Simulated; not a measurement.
The parent structure is Si in the diamond structure (space group Fd-3m, No. 227; a = 5.4443 Å). Axes: x, y, z lie along the cube axes.

Method: r2SCAN, spin-orbit coupling left out.

Strains are applied to the cell and any free atomic positions relax.

One change was made to it. Results:

| quantity | base | after |
|---|---|---|
| shortest interatomic distance | 4.455 bohr | 4.411 bohr |
| band gap | 0.78 eV | 0.38 eV |

**Question.** Which of these changes matches the shifts?
A) uniaxial strain ε_zz = −0.50 %
B) uniaxial strain ε_zz = −2.50 %
C) uniaxial strain ε_zz = −3.00 %

**Answer.** C, uniaxial strain ε_zz = −3.00 %. For comparison, the band gap in the other runs: uniaxial strain ε_zz = −0.50 % gives 0.71 eV; uniaxial strain ε_zz = −2.50 % gives 0.45 eV.

Whether these cells are dynamically stable was not tested.
